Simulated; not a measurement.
Strongest site found for O on several surfaces, against ½ O2(g).

All values below come from PBE (plane waves to 420 eV, PAW).

Counted are starts at which the adsorbate stayed whole and on top. Thin slabs; no dispersion, zero-point or thermal terms; negative values mean binding.

```csv
"surface, area an adsorbate",bonded to,E_ads (eV),shortest bond to the host (Å)
"fcc Au (111), 30 Å²",3 Au,-0.03,2.11
"bcc Mo (110), 7 Å²",3 Mo,[?],2.00
"rock-salt TiN (111) (Ti on top), 8 Å²",3 Ti,-5.07,[?]
"rock-salt TiN (100) (N + Ti on top), 18 Å²",Ti,-2.38,1.62
"rock-salt TiN (111) (N on top), 16 Å²",N + Ti,-0.21,[?]
"rock-salt TiN (100) (N + Ti on top), 9 Å²",Ti,[?],1.60
"rock-salt TiN (100) (N + Ti on top), 36 Å²",Ti,-2.88,1.64
"rock-salt TiN (111) (N on top), 8 Å²",N,-0.25,1.19
"bcc Mo (110), 14 Å²",3 Mo,-4.04,2.03
```

Question: Some entries are withheld; supply them.

Answer: 
- bcc Mo (110), 7 Å², E_ads (eV): -3.71
- rock-salt TiN (111) (Ti on top), 8 Å², shortest bond to the host (Å): 1.97
- rock-salt TiN (111) (N on top), 16 Å², shortest bond to the host (Å): 1.25
- rock-salt TiN (100) (N + Ti on top), 9 Å², E_ads (eV): -1.73
